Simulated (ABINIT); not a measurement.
```
CELL_PARAMETERS angstrom
      1.62987    -2.82303     0.00000
      1.62987     2.82303     0.00000
      0.00000     0.00000     5.22563
ATOMIC_POSITIONS crystal
  Zn 0.66667 0.33333 0.50957
  Zn 0.33333 0.66667 0.00000
  O  0.66667 0.33333 0.88200
  O  0.33333 0.66667 0.38200
```

Method of the run: PBE, PAW (JTH v2.0 PBE PAW) (plane waves; ABINIT).

The set-up and first iterations of an ABINIT log for ZnO (P3m1, 4 atoms in the cell):

```
 Symmetries : space group P3 m 1 (#156); Bravais hP (primitive hexag.)

 -outvars: echo values of preprocessed input variables --------
            acell      6.1600344234E+00  6.1600344234E+00  9.8750095718E+00 Bohr
             ecut      7.20000000E+01 Hartree
              ixc          11
         kptrlatt        3    0    0      0    3    0      0    0    2
          kptrlen      1.84801033E+01
            natom           4
            nband          24
            ngfft          48      48      80
          ngfftdg          72      72     108
             nkpt           6
            nstep          50
             nsym           6
           ntypat           2
           occopt           3
        pawecutdg      1.44000000E+02 Hartree
          pawovlp     -1.0000000000E+00
         pawxcdev           0
            rprim      5.0000000000E-01 -8.6602540380E-01  0.0000000000E+00
   [... lines left out ...]
                       3.3333333042E-01  6.6666666522E-01  3.8199999833E-01
            znucl       30.00000    8.00000

== DATASET  1 ==================================================================

 Exchange-correlation functional for the present dataset will be:
  GGA: Perdew-Burke-Ernzerhof functional - ixc=11
 Citation for XC functional:
  J.P.Perdew, K.Burke, M.Ernzerhof, PRL 77, 3865 (1996)

 Real(R)+Recip(G) space primitive vectors, cartesian coordinates (Bohr,Bohr^-1):
 R(1)=  3.0800172 -5.3347463  0.0000000  G(1)=  0.1623368 -0.0937252  0.0000000
 R(2)=  3.0800172  5.3347463  0.0000000  G(2)=  0.1623368  0.0937252  0.0000000
 R(3)=  0.0000000  0.0000000  9.8750096  G(3)=  0.0000000  0.0000000  0.1012657
 Unit cell volume ucvol=  3.2451475E+02 bohr^3
 Angles (23,13,12)=  9.00000000E+01  9.00000000E+01  1.20000000E+02 degrees

 Coarse grid specifications (used for wave-functions):

 getcut: wavevector=  0.0000  0.0000  0.0000  ngfft=  48  48  80
         ecut(hartree)=     72.000   => boxcut(ratio)=   2.03998

 Fine grid specifications (used for densities):

 getcut: wavevector=  0.0000  0.0000  0.0000  ngfft=  72  72 108
         ecut(hartree)=    144.000   => boxcut(ratio)=   2.02460

   9.24308564E+02                                ecore*ucvol(ha*bohr**3)

_setup2: Arith. and geom. avg. npw (full set) are    9477.833    9477.825
--- !BeginCycle
solver: {iscf: 17, nstep: 50, nline: 4, wfoptalg: 10, }
tolerances: {tolvrs: 1.00E-10, }
...

     iter   Etot(hartree)      deltaE(h)  residm     nres2
 ETOT  1  -140.44158637191    -1.404E+02 1.873E+02 2.282E+03
 ETOT  2  -167.75009698899    -2.731E+01 1.491E+01 1.777E+04
 ETOT  3  -161.22003833579     6.530E+00 4.677E+00 3.369E+03
 ETOT  4  -161.92049649849    -7.005E-01 8.667E-01 2.152E+03
 ETOT  5  -161.31868237773     6.018E-01 9.893E-01 7.168E+02
```

### Question
Will this run converge, and how will it end?

### Answer
The run ended unconverged after 50 iterations. The total energy had settled by then, but the density residual (9.890E-07) was still above the strict tolvrs of 1.000E-10. The log goes on:

```
   [... 41 lines left out ...]
 ETOT 47  -160.97566804521    -1.111E-10 3.301E-06 2.768E-06
 ETOT 48  -160.97566804518     2.817E-11 2.199E-06 2.815E-06
 ETOT 49  -160.97566804427     9.128E-10 3.377E-06 9.207E-07
 ETOT 50  -160.97566804463    -3.656E-10 1.399E-06 9.890E-07

 Cartesian components of stress tensor (hartree/bohr^3)
  sigma(1 1)= -1.01163338E-04  sigma(3 2)=  0.00000000E+00
  sigma(2 2)= -1.01163338E-04  sigma(3 1)=  0.00000000E+00
  sigma(3 3)= -1.44962844E-04  sigma(2 1)=  0.00000000E+00
 scprqt:  WARNING -
  nstep=   50 was not enough SCF cycles to converge;
  density residual=  9.890E-07 exceeds tolvrs=  1.000E-10

 ----iterations are completed or convergence reached----

 reduced coordinates (array xred) for    4 atoms
       0.666666663757      0.333333331890      0.509567997774
       0.333333330424      0.666666665223      0.000000000000
       0.666666663757      0.333333331890      0.881999996150
       0.333333330424      0.666666665223      0.381999998327
 cartesian forces (eV/Angstrom) at end:
    1     -0.00000000000000    -0.00000000000000    -0.54192517717623
    2     -0.00000000000000    -0.00000000000000     0.29953736356597
    3     -0.00000000000000    -0.00000000000000     0.22444139396425
    4     -0.00000000000000    -0.00000000000000     0.01794641964601
 frms,max,avg= 1.9019760E-01 5.4192518E-01   0.000E+00  0.000E+00 -5.855E-04 e/A
 length scales=  6.160034423413  6.160034423413  9.875009571791 bohr
   [... lines left out ...]
 Fermi (or HOMO) energy (hartree) =   0.23531   Average Vxc (hartree)=  -0.37379
   [... lines left out ...]
local_psp           : -1.49989989116135E+02
internal            : -1.60975693395800E+02
'-kT*entropy'       : -3.46684611414666E-11
total_energy        : -1.60975693395835E+02
total_energy_eV     : -4.38037138512373E+03
...

-Cartesian components of stress tensor (GPa)         [Pressure=  3.4059E+00 GPa]
- sigma(1 1)= -2.97632766E+00  sigma(3 2)=  0.00000000E+00
- sigma(2 2)= -2.97632767E+00  sigma(3 1)=  0.00000000E+00
- sigma(3 3)= -4.26495340E+00  sigma(2 1)=  0.00000000E+00

 Calculation completed.
```

The starting cell has typed, rounded lattice constants, without a prior relaxation at this level. Its lattice was rescaled by up to half a per cent. One atom was moved a little off its site on purpose.

The run was DFT, PBE, plane waves, PAW (JTH v2.0 PBE PAW). Main settings of its input:

```
setting                                       value
----------  ---------------------------------------
pseudos     [Zn.GGA_PBE-JTH.xml, O.GGA_PBE-JTH.xml]
ecut                                          72 Ha
pawecutdg                                    144 Ha
pawxcdev                                          0
ixc                                              11
occopt                                            3
tsmear                                      0.02 eV
ngkpt                                         3 3 2
nshiftk                                           1
shiftk                                        0 0 0
potentials                         JTH v2.0 PBE PAW
nband                                            24
```
